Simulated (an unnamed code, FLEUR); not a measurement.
A FLEUR input for a self-consistent single point of RbMg6Zr (Amm2, 8 atoms in the cell) (DFT, PBEsol, all-electron FLAPW (FLEUR), scalar-relativistic valence):

Input of the input generator:

```
RbMg6Zr
&input film=f /
9.9212133324 0.0000000000 0.0000000000
0.0000000000 6.4664727231 11.0135128269
0.0000000000 -6.4664727231 11.0135128269
1.0
1.0 1.0 1.0

8
37 0.5000000000 0.5857800000 0.5857800000
12 0.0000000000 0.9387700000 0.4014900000
12 0.0000000000 0.4014900000 0.9387700000
12 0.0000000000 0.4009400000 0.4009400000
12 0.5000000000 0.6053000000 0.0764800000
12 0.5000000000 0.0764800000 0.6053000000
12 0.5000000000 0.0752800000 0.0752800000
40 0.0000000000 0.9159400000 0.9159400000

&comp jspins=1 /
&exco xctyp='PBEs' /
&kpt div1=4 div2=3 div3=3 gamma=t /
&end /
```

```xml
<?xml version="1.0" encoding="UTF-8" standalone="no"?>
<fleurInput fleurInputVersion="0.39">
   <comment>
      RbMg6Zr                                                                                             
   </comment>
   <calculationSetup>
      <cutoffs Kmax="3.8" Gmax="13.3" GmaxXC="13.3" numbands="0"/>
      <scfLoop itmax="80" minDistance="0.00001" maxIterBroyd="40" imix="Anderson" alpha="0.05" precondParam="0.0" spinf="2.0"/>
      <coreElectrons ctail="T" frcor="F" kcrel="0" coretail_lmax="0"/>
      <xcFunctional name="PBEs" relativisticCorrections="F"/>
      <magnetism jspins="1"/>
      <soc l_soc="F" theta="0.0" phi="0.0" spav="F"/>
      <expertModes spex="0" secvar="F"/>
      <geometryOptimization l_f="T" forcealpha="1.0" forcemix="BFGS" epsdisp="0.00001" epsforce="0.00001"/>
      <ldaU l_linMix="F" mixParam="0.05" spinf="1.0"/>
   </calculationSetup>
   <cell>
      <bzIntegration valenceElectrons="81.0" mode="hist" fermiSmearingEnergy="0.00367493">
         <kPointListSelection listName="default-1"/>
         <!-- k-points included here -->
         <xi:include xmlns:xi="http://www.w3.org/2001/XInclude" href="kpts.xml"> </xi:include>
      </bzIntegration>
      <!-- symmetry operations included here -->
      <xi:include xmlns:xi="http://www.w3.org/2001/XInclude" href="sym.xml"> </xi:include>
      <bulkLattice scale="1.0">
         <bravaisMatrix>
            <row-1>    9.9212133324000007     0.0000000000000000     0.0000000000000000</row-1>
            <row-2>    0.0000000000000000     6.4664727230999999    11.0135128268999996</row-2>
            <row-3>    0.0000000000000000    -6.4664727230999999    11.0135128268999996</row-3>
         </bravaisMatrix>
      </bulkLattice>
   </cell>
   <atomSpecies>
      <species name="Rubidium (Rb)" element="Rb" atomicNumber="37">
         <mtSphere radius="2.68" gridPoints="925" logIncrement="0.014"/>
         <atomicCutoffs lmax="10" lnonsphr="8"/>
         <electronConfig flipSpins="F">
            <coreConfig>(1s1/2) (2s1/2) (2p1/2) (2p3/2) (3s1/2) (3p1/2) (3p3/2) (3d3/2) (3d5/2)</coreConfig>
            <valenceConfig>(4s1/2) (4p1/2) (4p3/2) (5s1/2)</valenceConfig>
            <stateOccupation state="(5s1/2)" spinUp="0.5" spinDown="0.5"/>
         </electronConfig>
         <energyParameters s="5" p="5" d="4" f="4"/>
         <lo type="SCLO" l="0" n="4" eDeriv="0"/>
         <lo type="SCLO" l="1" n="4" eDeriv="0"/>
      </species>
      <species name="Magnesium (Mg)" element="Mg" atomicNumber="12">
         <mtSphere radius="2.68" gridPoints="925" logIncrement="0.013"/>
         <atomicCutoffs lmax="10" lnonsphr="8"/>
         <electronConfig flipSpins="F">
            <coreConfig>(1s1/2)</coreConfig>
            <valenceConfig>(2s1/2) (2p1/2) (2p3/2) (3s1/2)</valenceConfig>
         </electronConfig>
         <energyParameters s="3" p="3" d="3" f="4"/>
         <lo type="SCLO" l="0" n="2" eDeriv="0"/>
         <lo type="SCLO" l="1" n="2" eDeriv="0"/>
      </species>
      <species name="Zirconium (Zr)" element="Zr" atomicNumber="40">
         <mtSphere radius="2.68" gridPoints="925" logIncrement="0.014"/>
         <atomicCutoffs lmax="10" lnonsphr="8"/>
         <electronConfig flipSpins="F">
            <coreConfig>(1s1/2) (2s1/2) (2p1/2) (2p3/2) (3s1/2) (3p1/2) (3p3/2) (3d3/2) (3d5/2)</coreConfig>
            <valenceConfig>(4s1/2) (4p1/2) (4p3/2) (5s1/2) (4d3/2) (4d5/2)</valenceConfig>
            <stateOccupation state="(4d3/2)" spinUp="0.4" spinDown="0.4"/>
            <stateOccupation state="(4d5/2)" spinUp="0.6" spinDown="0.6"/>
         </electronConfig>
         <energyParameters s="5" p="5" d="4" f="4"/>
         <lo type="SCLO" l="0" n="4" eDeriv="0"/>
         <lo type="SCLO" l="1" n="4" eDeriv="0"/>
      </species>
   </atomSpecies>
   <atomGroups>
      <atomGroup species="Rubidium (Rb)">
         <relPos label="                   1">1.000/2.000 -.4142200000 -.4142200000</relPos>
         <force calculate="T" relaxXYZ="TTT"/>
      </atomGroup>
      <atomGroup species="Magnesium (Mg)">
         <relPos label="                   2">.0000000000 -.0612300000 .4014900000</relPos>
         <relPos label="                   3">.0000000000 .4014900000 -.0612300000</relPos>
         <force calculate="T" relaxXYZ="TTT"/>
      </atomGroup>
      <atomGroup species="Magnesium (Mg)">
         <relPos label="                   4">.0000000000 .4009400000 .4009400000</relPos>
         <force calculate="T" relaxXYZ="TTT"/>
      </atomGroup>
      <atomGroup species="Magnesium (Mg)">
         <relPos label="                   5">1.000/2.000 -.3947000000 .0764800000</relPos>
         <relPos label="                   6">1.000/2.000 .0764800000 -.3947000000</relPos>
         <force calculate="T" relaxXYZ="TTT"/>
      </atomGroup>
      <atomGroup species="Magnesium (Mg)">
         <relPos label="                   7">1.000/2.000 .0752800000 .0752800000</relPos>
         <force calculate="T" relaxXYZ="TTT"/>
      </atomGroup>
      <atomGroup species="Zirconium (Zr)">
         <relPos label="                   8">.0000000000 -.0840600000 -.0840600000</relPos>
         <force calculate="T" relaxXYZ="TTT"/>
      </atomGroup>
   </atomGroups>
   <output dos="F" band="F" slice="F">
      <checks vchk="F" cdinf="F"/>
      <bandDOS minEnergy="-.5*Htr" maxEnergy="0.5*Htr" sigma="0.015" storeEVData="T"/>
      <vacuumDOS vacdos="F" integ="F" star="F" nstars="0" locx1="0.0" locy1="0.0" locx2="0.0" locy2="0.0" nstm="0" tworkf="0.0"/>
      <unfoldingBand unfoldBand="F" supercellX="1" supercellY="1" supercellZ="1"/>
      <plotting iplot="0" polar="F">
         <plot TwoD="T" vec1="  1.0  0.0  0.0" vec2="  0.0  1.0  0.0" vec3="  0.0  0.0  1.0" zero="  0.0  0.0  0.0" file="plot"/>
      </plotting>
      <chargeDensitySlicing numkpt="0" minEigenval="0.0" maxEigenval="0.0" nnne="0" pallst="F"/>
      <specialOutput eonly="F"/>
      <magneticCircularDichroism mcd="F" energyLo="-10.0" energyUp="0.0"/>
   </output>
  <!-- We include the file relax.xml here to enable relaxations (see documentation) -->
  <xi:include xmlns:xi="http://www.w3.org/2001/XInclude" href="relax.xml"> <xi:fallback/> </xi:include>
</fleurInput>
```

Problem. Write the same calculation as an input for the unnamed code.

Solution. One input that does it (others would too):

Unnamed-code input:
```yaml
# RbMg6Zr
crystal:
  lattice:
    - [5.250080, 0.000000, 0.000000]
    - [0.000000, 3.421910, 5.828100]
    - [0.000000, -3.421910, 5.828100]
  atoms:
    - { symbol: Rb, position_ang: [2.625040, 0.000000, 6.827969] }
    - { symbol: Mg, position_ang: [0.000000, 1.838524, 7.811169] }
    - { symbol: Mg, position_ang: [0.000000, -1.838524, 7.811169] }
    - { symbol: Mg, position_ang: [0.000000, 0.000000, 4.673437] }
    - { symbol: Mg, position_ang: [2.625040, 1.809574, 3.973482] }
    - { symbol: Mg, position_ang: [2.625040, -1.809574, 3.973482] }
    - { symbol: Mg, position_ang: [2.625040, 0.000000, 0.877479] }
    - { symbol: Zr, position_ang: [0.000000, -0.000000, 10.676380] }
basis:
  ecutwfc: 30.9 Ry
kpoints:
  mp_grid: { grid: [4, 3, 3] }
hamiltonian:
  xc: pbesol
  pseudopotentials: { paw: { folder: ./paw }, kind: paw }
scf:
  occupations: { method: fermi_dirac, width: 0.0073 Ry }
output:
  forces: true
  eigenvalues: true
  stress: true
```

Basis, cutoffs, solver keys and any potentials are the target program's own. This input uses DFT, PBEsol, plane waves, PAW files made with PBE. The width in Ry is rounded to four decimals.

The starting cell comes from a database of computed structures (which also holds hypothetical and non-ambient phases and stackings), without a prior relaxation at this level.
